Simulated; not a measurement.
Band offset of MgTe/CdSe (001) on CdSe by the potential line-up, from a (001) superlattice of 6 double layers of MgTe and 6 of CdSe (both in the zinc blende type), in-plane lattice that of CdSe (also for the bulk MgTe below, which is thus strained, with its length along [001] relaxed); the last plane of CdSe is replaced by that of MgTe, so both interfaces are alike; the cell holds Mg6Te7Cd6Se5 (MgTe and CdSe held in this type, which need not be the stable form). Offsets are the edge of CdSe less that of MgTe.

Methods: PBE (plane waves to 420 eV, PAW); HSE06 (plane waves to 420 eV, PAW); HSE06 with spin-orbit coupling (plane waves to 420 eV, PAW). Geometries and values that name no level are of the first. Values not marked SOC have no spin–orbit coupling. Its k-point mesh 6×6×1, Fermi–Dirac width 0.01 eV. HSE06 ran on meshes of its own (5×5×3, 4×4×1); its edges and gaps are taken over the mesh and over extra points off it, mostly where PBE has its edges.

```
quantity (eV)                                          MgTe    CdSe
---------------------------------------------------  ------  ------
valence edge over the bulk's mean potential (HSE06)  -0.613  -0.226
conduction edge over the same (HSE06)                 2.550   1.184
```

In the superlattice the mean electrostatic potential energy in CdSe lies -0.430 eV against that in MgTe (PBE).

**Question.** Work out the offsets.

**Answer.** Valence: -0.226 − (-0.613) + (-0.430) = -0.043 eV. Conduction: 1.184 − (2.550) + (-0.430) = -1.796 eV.
